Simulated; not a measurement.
A run: TiTe2 with a change (two layers a cell, second turned by 180° and not shifted, start P6_3/mmc); Kohn–Sham DFT with the PBE-D3(BJ) functional, run with PAW and 420 eV plane waves, scalar-relativistic without spin-orbit coupling.

Input:

Input:
```yaml
crystal:
  lattice:
    - [3.6766197549, 0, 0]
    - [-1.8383098775, 3.1840461078, 0]
    - [0, 0, 14.5104550202]
  atoms:
    - { symbol: Te, position: [0.3333333333, 0.6666666667, 0.3792120775] }
    - { symbol: Ti, position: [0, 0, 0.5] }
    - { symbol: Te, position: [0.6666666667, 0.3333333333, 0.6207879225] }
    - { symbol: Te, position: [0.6666666667, 0.3333333333, 0.8792120775] }
    - { symbol: Ti, position: [0, 0, 0] }
    - { symbol: Te, position: [0.3333333333, 0.6666666667, 0.1207879225] }
basis: { ecutwfc: 420, ecutrho_ratio: 4, xc_grid: 2, fft_grid_basis: typed }
kpoints: { mp_grid: { grid: [15, 15, 4] } }
hamiltonian:
  xc: pbe
  dispersion: d3bj
  pseudopotentials: { kind: paw }
scf: { occupations: { method: fermi_dirac, width: 0.05 }, convergence: { dr2_threshold: 0.0000000006 } }
output: { forces: true, stress: true }
checkpoint: { write: state.ck, write_every: 1000 }
```

Output (explanatory and most iteration lines left out):

```
Pseudopotential: Te, paw, valence charge 16
Pseudopotential: Ti, paw, valence charge 12
Crystal: 6 atoms, lattice volume = 169.867 Å³
Basis set: ecut = 420 eV, 3313 PW (Γ), exchange–correlation on 50×50×200 points (8 copies of the dense FFT grid, shifted against one another)
Bands: 50, of which v1, the nominal top of the filled ones, is band 44 counted from 1 (43 counted from 0)
Symmetry: 24 space group operations
Space group: P63/mmc (ITA 194), of the structure as read, at distance tolerance 5.5e-5 Å
k-points: 81 of 900
Functional: x = pbe(κ = 0.804, μ = 0.2195149727645171), c = pbe(β = 0.06672455060314922)
SCF iter   1: F=—  HF=-32925.990299 eV  |F-HF|=—  |Δ(HF+E_count)|=         —  Δρ=4.93e-3  dr2=9.07e-2  ethr=1.77e-3  ⟨swp⟩=6.2  Hψ=15196  notcnv=0
SCF iter   2: F=—  HF=-32925.990331 eV  |F-HF|=—  |Δ(HF+E_count)|=   3.22e-5  Δρ=4.39e-3  dr2=8.54e-2  ethr=1.03e-4  ⟨swp⟩=3.8  Hψ=8959  notcnv=0
SCF 1 converged in 9 iterations: F = -32925.982187 eV  dr2 = 3.50e-11
SCF converged after 9 iterations
Free energy (F): -32925.982187 eV
Internal energy: -32925.956732 eV  (E = F + TS)
E sigma→0 (E₀):  -32925.969460 eV
Entropy (-TS):   -0.025455 eV (-4.243 meV/atom)
Fermi energy:    9.476695 eV
  E_disp       = -2.782203  (pairwise vdW)
--- Forces (eV/Å), atoms counted from 1 ---
  atom   1  Te     0.00000000    -0.00000000     0.00005600
  atom   2  Ti    -0.00000000     0.00000000     0.00000000
  atom   3  Te    -0.00000000     0.00000000    -0.00005600
  atom   4  Te    -0.00000000    -0.00000000     0.00005600
  atom   5  Ti     0.00000000     0.00000000    -0.00000000
  atom   6  Te     0.00000000     0.00000000    -0.00005600
--- Stress (GPa, compression-positive) ---
        0.001458      -0.000000       0.000000
       -0.000000       0.001458       0.000000
        0.000000       0.000000       0.002518
  P = ⅓ Tr σ = 0.0018 GPa (0.018 kbar)
```

Whether these cells are dynamically stable was not tested. The final runs are not spin-polarised. The cell was made from TiTe2 in the CdI2 type structure (space group P-3m1, No. 164; layered, stacked along the Cartesian z axis) by this change: the layers are restacked (two layers a cell, second turned by 180° and not shifted, start P6_3/mmc; a/√3 is a third of the long diagonal of a hexagonal layer's cell, and shifts in brackets are in units of the in-plane vectors) and relaxed.
